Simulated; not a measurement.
# Short convergence ladders for a (100) slab of Zr2Si (cut from a parent of space group no. 140; 12 atoms in the cell)

```xyz
12
Lattice="6.5996 0.0000 0.0000 0.0000 5.2987 0.0000 0.0000 0.0000 19.3851" Properties=species:S:1:pos:R:3 pbc="T T T"
Zr     4.3425     0.0000    12.3851
Zr     2.2571     0.0000    10.2998
Zr     4.3425     2.6494    10.2998
Zr     2.2571     2.6494    12.3851
Si     0.0000     1.3247    11.3424
Si     0.0000     3.9741    11.3424
Zr     1.0427     2.6494     9.0853
Zr     5.5569     2.6494     7.0000
Zr     1.0427     0.0000     7.0000
Zr     5.5569     0.0000     9.0853
Si     3.2998     3.9741     8.0427
Si     3.2998     1.3247     8.0427
```

Base method: PBEsol, default PAW files made with PBE (plane waves).

Base settings: basis.ecutwfc = 420 eV; kpoints.mp_grid.grid = 3 3 1; hamiltonian.xc = pbesol; hamiltonian.pseudopotentials = {kind: paw} (the program's default PAW files); scf.occupations.method = fermi_dirac; scf.occupations.width = 0.1 eV.

The count of work is k-points × plane waves × bands × iterations; it is no time. Core times come from one kind of shared machine, to one figure; runs under 30 s give none.

**The vacuum**

The mesh stays at the base's, so the ladder's end is converged at best in this setting alone.

Only quantities that move along the ladder and can be compared are tabulated.

```tsv
vacuum between outermost atoms (Å)	free energy less the last step's (meV/atom)	largest difference of a force vector from the last step's (eV/Å)	count of work / last
3.0	-252.29	1.488	0.21
4.0	-89.59	0.652	0.24
5.0	-32.40	0.295	0.29
6.0	-9.70	0.118	0.32
7.0	-2.18	0.033	0.35
8.0	-0.48	0.008	0.38
10.0	-0.05	0.001	0.43
12.0	-0.01	0.000	0.49
14.0	-0.01	0.000	0.55
17.0	-0.01	0.000	0.63
20.0	0.00	0.000	0.72
25.0	-0.01	0.000	0.86
30.0	0.00	0.000	1.0
```

Smallest vacuum between outermost atoms (Å) that holds the forces within 0.01 eV/Å of the last step, with all finer ones: 8.0, at 0.38 of the last step's count of work; the step before is off by 0.033 eV/Å.

Smallest vacuum between outermost atoms (Å) that holds the free energy within 2 meV/atom of the last step, with all finer ones: 8.0, at 0.38 of the last step's count of work; the step before is off by 2.2 meV/atom.

**The k-point mesh**

Only quantities that move along the ladder and can be compared are tabulated.

| kpoints.mp_grid.grid | free energy less the last step's (meV/atom) | largest difference of a force vector from the last step's (eV/Å) | count of work / last | core time / last (rough) |
|---|---|---|---|---|
| 1 1 1 | -229.50 | 0.526 | 0.016 | – |
| 1 2 1 | 124.18 | 0.651 | 0.032 | – |
| 2 2 1 | 29.53 | 0.203 | 0.063 | – |
| 2 3 1 | 7.04 | 0.158 | 0.063 | – |
| 3 3 1 | -1.44 | 0.123 | 0.063 | – |
| 3 4 1 | 0.22 | 0.046 | 0.095 | – |
| 4 5 1 | -0.40 | 0.009 | 0.14 | – |
| 5 6 1 | -0.01 | 0.009 | 0.19 | – |
| 6 7 1 | -0.09 | 0.008 | 0.25 | 0.3 |
| 7 9 1 | 0.00 | 0.003 | 0.32 | 0.4 |
| 8 10 1 | -0.01 | 0.002 | 0.48 | 0.6 |
| 10 12 1 | -0.01 | 0.001 | 0.67 | 0.8 |
| 11 14 1 | 0.00 | 0.000 | 0.76 | 0.9 |
| 13 16 1 | 0.00 | 0.000 | 1.0 | 1 |

Coarsest kpoints.mp_grid.grid that holds the forces within 0.005 eV/Å of the last step, with all finer ones: 7 9 1, at 0.32 of the last step's count of work and about 0.4 of the last step's time; the step before is off by 0.008 eV/Å.

Coarsest kpoints.mp_grid.grid that holds the free energy within 1 meV/atom of the last step, with all finer ones: 3 4 1, at 0.095 of the last step's count of work; the step before is off by 1.4 meV/atom.

**The plane-wave cutoff**

The mesh stays at the base's, so the ladder's end is converged at best in this setting alone.

Only quantities that move along the ladder and can be compared are tabulated.

| basis.ecutwfc | free energy less the last step's (meV/atom) | largest difference of a force vector from the last step's (eV/Å) | count of work / last |
|---|---|---|---|
| 210 eV | 633.66 | 0.029 | 0.12 |
| 250 eV | 140.97 | 0.069 | 0.14 |
| 295 eV | 21.89 | 0.012 | 0.21 |
| 355 eV | 2.37 | 0.001 | 0.27 |
| 420 eV | 0.33 | 0.000 | 0.35 |
| 505 eV | 0.10 | 0.000 | 0.47 |
| 630 eV | 0.03 | 0.000 | 0.65 |
| 840 eV | 0.00 | 0.000 | 1.0 |

Coarsest basis.ecutwfc that holds the free energy within 2 meV/atom of the last step, with all finer ones: 420 eV, at 0.35 of the last step's count of work; the step before is off by 2.4 meV/atom.

Coarsest basis.ecutwfc that holds the forces within 0.01 eV/Å of the last step, with all finer ones: 355 eV, at 0.27 of the last step's count of work; the step before is off by 0.012 eV/Å.

On the base run: the starting cell comes from a database of computed structures (which also holds hypothetical and non-ambient phases and stackings), without a prior relaxation at this level. The slab is cut from that crystal, and its faces are unrelaxed. Its lattice was rescaled by up to half a per cent. Spin polarisation is off, though cut faces can carry moments; the slab shows no gap. In the base run, forces exceed 1 eV/Å. Without a gap this mesh is coarse (it stands for a supercell whose shortest in-plane vector is 16 Å).

Left out of this page: 1 run of the series outside the window shown, repeating another row's setting, or not comparable.

Keys are those of the program.
